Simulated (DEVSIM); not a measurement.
Device: Pd/ZrO2/n-In0.53Ga0.47As capacitor, at 300 K.

```tsv
layer (left to right)	material	thickness (nm)	Nd (cm⁻³)
1	ZrO2	2.80	-
2	In0.53Ga0.47As	2200	6.9e16
```

Metal gate on the left, work function 5.2 eV. Fixed charge at the semiconductor interface 0 cm⁻² (in units of +e); no interface traps.

Constants are typed, rounded textbook-type inputs, not results; the design itself was drawn at random and stands for no fabricated device. Values at 300 K.

```csv
parameter,ZrO2,In0.53Ga0.47As
gap (eV),5.7,0.74
affinity (eV),2.6,4.51
permittivity,25,13.9
Nc (cm⁻³),-,2.1e17
Nv (cm⁻³),-,7.7e18
```

DEVSIM, 1D Poisson equation in equilibrium, Boltzmann statistics, complete ionisation; no quantum confinement or tunnelling. Metal contacts follow the ideal Schottky-Mott rule: no Fermi-level pinning, no interface dipoles.

Task: Give the band bending (positive: bands bend down) and minority sheet density.

Result: 
```json
[
 {"Vg (V)": "-0.05", "ψs (V)": "-0.684", "minority carriers (cm⁻²)": "5.1e11"},
 {"Vg (V)": "0.1", "ψs (V)": "-0.546", "minority carriers (cm⁻²)": "3.6e9"},
 {"Vg (V)": "0.25", "ψs (V)": "-0.398", "minority carriers (cm⁻²)": "< 1e8"},
 {"Vg (V)": "0.4", "ψs (V)": "-0.251", "minority carriers (cm⁻²)": "< 1e8"},
 {"Vg (V)": "0.55", "ψs (V)": "-0.105", "minority carriers (cm⁻²)": "< 1e8"}
]
```
